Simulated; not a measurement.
Unnamed-code run on GeTe (R3m, 2 atoms in the cell): self-consistent single point.

Method of the run: PBE, harder PAW files (source: dft) (plane waves; the unnamed code).

The change in words: lattice scaled by 0.98; basis.ecutwfc: 30.9 Ry → 90.4 Ry; hamiltonian.pseudopotentials: {kind: paw} (the program's default PAW files) → {kind: paw, source: dft}. Reference geometry:
```
CELL_PARAMETERS angstrom
      2.10078     1.21288     3.69006
     -2.10078     1.21288     3.69006
      0.00000    -2.42577     3.69006
ATOMIC_POSITIONS crystal
  Ge 0.99675 0.99675 0.99675
  Te 0.52878 0.52878 0.52878
```

Reference input (self-consistent single point, DFT, PBE, plane waves, PAW files): basis.ecutwfc = 30.9 Ry; kpoints.mp_grid.grid = 7 7 7; hamiltonian.xc = pbe; hamiltonian.pseudopotentials = {kind: paw} (the program's default PAW files); scf.occupations.method = fixed. This run's input differs from it in these lines:

Unnamed-code input:
```diff
@@ -2,5 +2,5 @@
   lattice:
-    - [2.100778, 1.212885, 3.690064]
-    - [-2.100778, 1.212885, 3.690064]
-    - [0.000000, -2.425771, 3.690064]
+    - [2.058762, 1.188627, 3.616263]
+    - [-2.058762, 1.188627, 3.616263]
+    - [0.000000, -2.377256, 3.616263]
   atoms:
@@ -9,3 +9,3 @@
 basis:
-  ecutwfc: 30.9 Ry
+  ecutwfc: 90.4 Ry
 kpoints:
@@ -14,3 +14,3 @@
   xc: pbe
-  pseudopotentials: { paw: { folder: ./paw }, kind: paw }
+  pseudopotentials: { kind: paw, source: dft }
 scf:
```

Output (repeated stretches shortened):

```
SCF iter   1: F=—  HF=-11281.756989 eV  |F-HF|=—  |Δ(HF+E_count)|=         —  Δρ=1.50e-2  dr2=1.02e-1  ethr=3.10e-3  ⟨swp⟩=5.5  Hψ=3584  notcnv=0  defer=82
all-band conjugate gradients solve this SCF's bands
preconditioner: auto → none
SCF iter   2: F=—  HF=-11281.749303 eV  |F-HF|=—  |Δ(HF+E_count)|=   7.69e-3  Δρ=7.11e-3  dr2=2.15e-2  ethr=3.38e-4  ⟨swp⟩=3.5  Hψ=2018  notcnv=0  defer=86
SCF iter   3: F=—  HF=-11281.751633 eV  |F-HF|=—  |Δ(HF+E_count)|=   2.33e-3  Δρ=2.59e-3  dr2=6.09e-3  ethr=7.18e-5  ⟨swp⟩=3.0  Hψ=1213  notcnv=0  defer=86
SCF iter   4: F=—  HF=-11281.750193 eV  |F-HF|=—  |Δ(HF+E_count)|=   1.44e-3  Δρ=3.67e-4  dr2=3.11e-5  ethr=2.03e-5  ⟨swp⟩=3.3  Hψ=1331  notcnv=0  defer=86
SCF iter   5: F=—  HF=-11281.750202 eV  |F-HF|=—  |Δ(HF+E_count)|=   8.46e-6  Δρ=1.70e-4  dr2=6.07e-6  ethr=1.04e-7  ⟨swp⟩=3.3  Hψ=2097  notcnv=0  defer=86
SCF iter   6: F=—  HF=-11281.750201 eV  |F-HF|=—  |Δ(HF+E_count)|=   2.34e-7  Δρ=3.47e-5  dr2=3.62e-7  ethr=2.02e-8  ⟨swp⟩=2.0  Hψ=1511  notcnv=0  defer=86
SCF iter   7: F=-11281.750201 eV  HF=-11281.750201 eV  |F-HF|=1.23e-8  |Δ(HF+E_count)|=   1.20e-7  Δρ=6.83e-6  dr2=2.21e-8  ethr=3.33e-10  ⟨swp⟩=13.5  Hψ=7311  notcnv=0
SCF 1 converged in 7 iterations: F = -11281.750201 eV  dr2 = 2.21e-8
Free energy (F): -11281.750201 eV
Internal energy: -11281.750201 eV  (E = F + TS)
E sigma→0 (E₀):  -11281.750201 eV
Fermi energy:    10.546570 eV
--- Forces (eV/Å), atoms counted from 1 ---
  atom   1  Ge     0.00000000    -0.00000002     0.17108330
  atom   2  Te     0.00000000     0.00000002    -0.17109691
--- Stress (GPa, compression-positive) ---
        3.655322       0.000000      -0.000000
        0.000000       3.655322       0.000000
       -0.000000       0.000000       2.274323
  P = ⅓ Tr σ = 3.1950 GPa (31.950 kbar)
  The stress holds the Pulay correction. Without it, at fixed plane waves, as pw.x and ABINIT print it: P = 3.1926 GPa
```

The run converged in 7 iterations. Against the reference run the pressure goes from 0.04 to 3.19 GPa, the largest force goes from 0.050 to 0.171 eV/Å and the gap on the mesh goes from 0.721 to 0.641 eV.

The starting cell comes from a database of computed structures (which also holds hypothetical and non-ambient phases and stackings), without a prior relaxation at this level. Its lattice was rescaled by up to half a per cent. One atom was moved a little off its site on purpose. For this run, on top of that: lattice scaled by 0.98. Spin-orbit coupling is off. The unnamed code's pressure includes its estimate of the finite-basis (Pulay) stress.
